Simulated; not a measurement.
Here is the system:

```xyz
5
Lattice="3.9664 0.0000 0.0988 0.0000 3.9664 0.0000 0.0988 0.0000 3.9664" Properties=species:S:1:pos:R:3 pbc="T T T"
Pb     0.0000     0.0000     0.0000
Ti     2.0326     1.9832     2.0326
O      0.0494     1.9832     1.9832
O      1.9832     1.9832     0.0494
O      2.0326     0.0000     2.0326
```

No spin polarisation.

Calculations: DFT with PBE, PAW potentials and a 420 eV plane-wave cutoff, no spin-orbit coupling. Γ-centred 8×8×8 mesh, Fermi–Dirac width 0.05 eV.

Q: Predict the band gap, gap character and pressure.

A: 
- Band gap: 1.55 eV
- Gap character: indirect, S → Z
- Pressure (mean of the normal stresses, compression positive): 0.19 GPa

With Pb present, leaving out spin-orbit coupling can change the band edges. The cells carry an imposed strain or load. No phonon test of stability was made. The final runs are not spin-polarised. The cell was made from PbTiO₃ in the cubic perovskite structure (space group Pm-3m, No. 221) by this change: tensor shear ε_xz = +2.49 %. Many cubic perovskites are stable only at high temperature; tilts and polar distortions were not tested. This is not the structure that PbTiO3 has at room temperature and ambient pressure.
